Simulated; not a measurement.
C (hexagonal bundle of armchair (6,6) carbon nanotubes, model structure, P6/m, No. 175, 24 atoms in the cell): lattice parameter a, the distance between the axes of neighbouring tubes, by level of theory

No measured value is used here.

```csv
level (code),value (Å)
LDA,11.235
PBE,12.312
PBEsol,11.686
PBE-D3(BJ),…
r²SCAN,11.517
r²SCAN+rVV10,…
```

**Question.** Fill in the missing entries.

**Answer.** 
- PBE-D3(BJ), value (Å): 11.353
- r²SCAN+rVV10, value (Å): 11.284

Cutoffs differ between the levels. The program's density-functional and Hartree–Fock values are scalar-relativistic unless marked +SOC, with PAW data made under PBE.

A model structure was made by putting elements into a prototype or built by hand; it is no filed structure, need not be a known phase, and can be a saddle point held by its symmetry.
